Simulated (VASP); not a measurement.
## PbSe: stress against strain

PbSe (rock salt, Fm-3m, 29.974 Å³/atom and stress up to 0.11 GPa in the relaxed cell, cube axes along x, y and z) under a strain ε along a cube axis (axis z), the other axes held. PBE in VASP (plane waves, PAW), 480 eV, 10×10×10 Γ-centred mesh, Gaussian smearing 0.05 eV; ions are relaxed, or left where forces stay under 0.02 eV/Å, within the symmetry of each cell. Stress is positive for a compressed cell.

Here s stands for strain and y for stress zz.

```
strain (%)  stress zz (GPa)
----------  ---------------
-3.00                     ?
-1.50                  2.05
-1.00                  1.36
-0.50                  0.72
0.00                   0.11
0.50                  -0.45
1.00                  -0.98
1.50                  -1.48
```

Fit y of the 7 rows that show it with a straight line. Means: s 0, y 0.190. About the means, the sum of products is -8.2200 and the sum of squares of s is 7.0000; the slope is their ratio. Least squares gives y = 0.190 - 1.1743·s. Residuals (row less fit): 0.099, -0.004, -0.057, -0.080, -0.053, 0.004, 0.091; standard error 0.078 (degrees of freedom: 5). The slope gives the elastic constant C11 = 117 ± 3 GPa (± standard error of the fit, which holds the terms cut off).

**Question.** Predict the withheld y at s = -3.00 from the fit, and compare with the calculation.

**Answer.** y = 0.190 - 1.1743 × (-3.0) = 3.713 GPa. The calculation gives 4.39 GPa, 0.677 GPa above the prediction (11.5 % of the range of y in the table). The row lies outside the fitted rows, so this is an extrapolation. From the scatter of the fitted rows alone, a prediction at this place has a standard error of 0.122 GPa, so the miss is 5.5 times that.

A polynomial of degree 2 through the 12 other runs of the series gives 4.35 there, so most of the miss is curvature that the fit leaves out. Spin-orbit coupling is left out, which can shift these values for the heavy elements here. Rows are the converged runs of the series near zero and its far end, less any whose ions stayed unrelaxed beside relaxed ones; series whose fitted rows scatter by over a few per cent of the range, as at a crossing or softening among them, aren't shown in this form. Most that stay on the fit to the last digits aren't either.
